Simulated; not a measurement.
Step 3 of the relaxation of Se interstitial in Sb2Se3 (Pnma), charge −2: positions (Å) and forces (eV/Å). Calculation: PBE-D3(BJ), PAW (plane waves to 420 eV). 2×2×2 shifted k-points, no spin polarisation. The relaxation began from host sites, with small random moves. Other starts of this defect can end lower.

```
61
Lattice="11.6681 0.0000 0.0000 0.0000 11.9692 0.0000 0.0000 0.0000 11.3595" Properties=species:S:1:pos:R:3:forces:R:3 pbc="T T T"
Sb     0.1017     0.9657     3.7210   -0.1053    0.0453    0.0809
Sb     1.7283     2.9823     0.4588    0.0520    0.0094    0.0625
Sb     4.1241     1.0190     6.1604    0.0620    0.0892   -0.1212
Sb     5.6433     3.0020     9.4646   -0.0062   -0.0345   -0.1296
Sb     6.1066     1.0023     1.8308   -0.1451    0.1255    0.0584
Sb     7.8285     2.9923     5.4170   -0.1183    0.0157   -0.1561
Sb     9.8973     1.0012    10.8986    0.0637   -0.0856   -0.0409
Sb    11.4600     2.9947     7.6053    0.1008    0.0074   -0.0345
Se     0.6550     0.9978     9.8369   -0.0327   -0.0435    0.0055
Se     1.4645     2.9931     4.9720   -0.0086   -0.0090   -0.0335
Se     2.3245     0.8154     2.2188   -0.0402   -0.0939   -0.0626
Se     3.3203     2.9898     7.9896    0.0255    0.0140    0.0014
Se     4.4414     0.9276    10.7896   -0.0806   -0.0195   -0.0557
Se     5.4189     2.9982     4.3701   -0.0531   -0.0030    0.4329
Se     6.5288     0.9704     7.2534   -0.0212   -0.0015    0.0666
Se     7.4531     2.9902     0.5308    0.0509    0.0019    0.0636
Se     8.3860     1.0563     3.4904    0.1388   -0.0611    0.0374
Se     9.1841     2.9950     9.0812   -0.0189   -0.0044   -0.0164
Se    10.1862     0.9782     6.3254    0.0296   -0.0080    0.0127
Se    10.9359     2.9929     1.5487   -0.0293    0.0021    0.0230
Sb     0.1209     5.0217     3.7180   -0.1579   -0.0460    0.0923
Sb     1.6757     7.0717     0.4398   -0.0233   -0.0526   -0.0159
Sb     4.1260     4.9620     6.1625    0.0590   -0.0861   -0.1185
Sb     5.6511     7.0438     9.4443    0.0519    0.0482   -0.0659
Sb     6.1089     4.9708     1.8476   -0.1123   -0.0979    0.0581
Sb     7.5942     6.9818     5.2219    0.0132   -0.0290   -0.0595
Sb     9.8962     4.9817    10.9049    0.0628    0.0863   -0.0449
Sb    11.4695     6.9981     7.6566    0.0286   -0.0220    0.0044
Se     0.6502     4.9880     9.8401   -0.0147    0.0371    0.0084
Se     1.4687     6.9771     5.0983    0.0360    0.0377   -0.0274
Se     2.3327     5.1695     2.2160   -0.0145    0.0782   -0.0576
Se     3.3524     6.9981     7.9377   -0.0355    0.0094    0.0248
Se     4.4491     5.0620    10.7973   -0.1243    0.0148   -0.0582
Se     5.1691     6.9470     4.1696    0.0042   -0.0211    0.0116
Se     6.5287     5.0206     7.2605   -0.0221   -0.0022    0.0608
Se     7.4268     7.0957     0.5174    0.0485    0.1105   -0.0175
Se     8.3955     4.9360     3.4888    0.1238    0.0498    0.0595
Se     9.1365     6.9456     9.0582   -0.0294   -0.0580   -0.0079
Se    10.1852     5.0104     6.3179    0.0391   -0.0075    0.0256
Se    10.9120     7.0564     1.4665   -0.0084   -0.0803   -0.0188
Sb     0.1995     8.9763     3.7972   -0.0078    0.0093    0.0708
Sb     1.6741    10.8743     0.4365   -0.0132    0.0830   -0.0009
Sb     4.0682     8.9737     6.0954   -0.0062    0.0076   -0.0177
Sb     5.6481    10.9099     9.4398    0.0551   -0.0114   -0.0549
Sb     6.0960     8.9727     1.8718    0.0023    0.0239   -0.0278
Sb     7.5898    10.9809     5.2189    0.0197    0.0150   -0.0405
Sb     9.7848     8.9750    10.8711   -0.1095    0.0063    0.0485
Sb    11.4731    10.9500     7.6567    0.0206    0.0307    0.0054
Se     0.5643     8.9723     9.7959    0.1381    0.0170   -0.0789
Se     1.4640    10.9830     5.0951    0.0282   -0.0426   -0.0291
Se     2.4795     8.9794     2.2737   -0.0033   -0.0123   -0.0194
Se     3.3497    10.9608     7.9357   -0.0343   -0.0215    0.0102
Se     4.3077     8.9832    10.8040    0.0057   -0.0190    0.0097
Se     5.1677    11.0083     4.1663   -0.0052    0.0201    0.0129
Se     6.4887     8.9779     7.1034    0.0272    0.0033   -0.0057
Se     7.4274    10.8556     0.5083    0.0434   -0.1348    0.0005
Se     8.3557     8.9785     3.4264    0.0195    0.0028    0.0335
Se     9.1366    11.0081     9.0559   -0.0132    0.0545   -0.0071
Se    10.1636     8.9769     6.2984   -0.0560   -0.0021   -0.0361
Se    10.9127    10.9009     1.4670   -0.0252    0.0692   -0.0237
Se     4.2067     2.9905     1.7994    0.1256   -0.0150    0.1027
```

The cell's energy here lies 0.13 eV above the relaxed end, reached after 11 steps.
